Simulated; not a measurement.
A run: SiS2 with a change (x(C) = 0.25, 12 atoms, P222); r2SCAN, no SOC.

Input:

Input:
```yaml
crystal:
  lattice:
    - [5.4221472486, 0, 0]
    - [0, 5.7935724498, 0]
    - [0, 0, 9.6733648346]
  atoms:
    - { symbol: S, position: [0.28783393, 0.6807754938, 0.3955493659] }
    - { symbol: S, position: [0.7503252389, 0.2006546888, 0.8807705874] }
    - { symbol: S, position: [0.2496747611, 0.7993453112, 0.8807705874] }
    - { symbol: S, position: [0.71216607, 0.3192245062, 0.3955493659] }
    - { symbol: S, position: [0.71216607, 0.6807754938, 0.6044506341] }
    - { symbol: S, position: [0.2496747611, 0.2006546888, 0.1192294126] }
    - { symbol: S, position: [0.7503252389, 0.7993453112, 0.1192294126] }
    - { symbol: S, position: [0.28783393, 0.3192245062, 0.6044506341] }
    - { symbol: Si, position: [0, 0, 0] }
    - { symbol: C, position: [0.5, 0.5, 0.5] }
    - { symbol: Si, position: [0.5, 0, 0] }
    - { symbol: Si, position: [0, 0.5, 0.5] }
basis: { ecutwfc: 500, ecutrho_ratio: 4, xc_grid: 4, fft_grid_basis: typed }
kpoints: { mp_grid: { grid: [6, 6, 4] } }
hamiltonian:
  xc: r2scan
  dispersion: none
  pseudopotentials: { kind: paw }
scf: { occupations: { method: fermi_dirac, width: 0.05 }, convergence: { dr2_threshold: 0.0000000012 } }
output: { forces: true, stress: true }
checkpoint: { write: state.ck, write_every: 1000 }
```

Output (explanatory and most iteration lines left out):

```
Pseudopotential: S, paw, valence charge 6
Pseudopotential: Si, paw, valence charge 4
Pseudopotential: C, paw, valence charge 4
Crystal: 12 atoms, lattice volume = 303.875 Å³
Basis set: ecut = 500 eV, 7761 PW (Γ), exchange–correlation on 160×180×288 points (64 copies of the dense FFT grid, shifted against one another)
Bands: 44, of which v1, the nominal top of the filled ones, is band 32 counted from 1 (31 counted from 0)
Symmetry: 4 space group operations
Space group: P222 (ITA 16), of the structure as read, at distance tolerance 6.7e-5 Å
k-points: 48 of 144 (time reversal used)
Functional: x = r2scan, c = r2scan; τ floored in thin density (d = 2e-4 eV/Å³)
SCF iter   1: F=—  HF=-9420.116572 eV  |F-HF|=—  |Δ(HF+E_count)|=         —  Δρ=5.42e-3  dr2=1.07e-1  dr2_τ=2.69e-1  ethr=1.77e-3  ⟨swp⟩=8.3  Hψ=11479  notcnv=0  defer=22
SCF iter   2: F=—  HF=-9420.241090 eV  |F-HF|=—  |Δ(HF+E_count)|=   1.25e-1  Δρ=3.04e-3  dr2=2.36e-2  dr2_τ=1.12e-3  ethr=1.68e-4  ⟨swp⟩=3.2  Hψ=4451  notcnv=0  defer=225
SCF 1 converged in 9 iterations: F = -9420.234249 eV  dr2 = 4.57e-10
SCF converged after 9 iterations
Free energy (F): -9420.234249 eV
Internal energy: -9420.234249 eV  (E = F + TS)
E sigma→0 (E₀):  -9420.234249 eV
Fermi energy:    3.635706 eV
--- Forces (eV/Å), atoms counted from 1 ---
  atom   1  S      0.00029976     0.00063299     0.00167858
  atom   2  S      0.00022882     0.00078842     0.00102168
  atom   3  S     -0.00022882    -0.00078842     0.00102168
  atom   4  S     -0.00029976    -0.00063299     0.00167858
  atom   5  S     -0.00029976     0.00063299    -0.00167858
  atom   6  S     -0.00022882     0.00078842    -0.00102168
  atom   7  S      0.00022882    -0.00078842    -0.00102168
  atom   8  S      0.00029976    -0.00063299    -0.00167858
  atom   9  Si    -0.00000000     0.00000000     0.00000000
  atom  10  C     -0.00000000     0.00000000     0.00000000
  atom  11  Si     0.00000000     0.00000000    -0.00000000
  atom  12  Si     0.00000000     0.00000000    -0.00000000
--- Stress (GPa, compression-positive) ---
       -0.000794       0.000000       0.000000
        0.000000      -0.000107      -0.000000
        0.000000      -0.000000      -0.010826
  P = ⅓ Tr σ = -0.0039 GPa (-0.039 kbar)
```

Each cell is one ordered arrangement of few atoms, which overstates ordering effects compared with a random alloy. Whether these cells are dynamically stable was not tested. The cell was made from SiS2 by this change: x(C) = 0.25, 12 atoms, P222. No dispersion term is included, though the crystal is made of layers, chains or molecules, so its spacings can come out too wide.
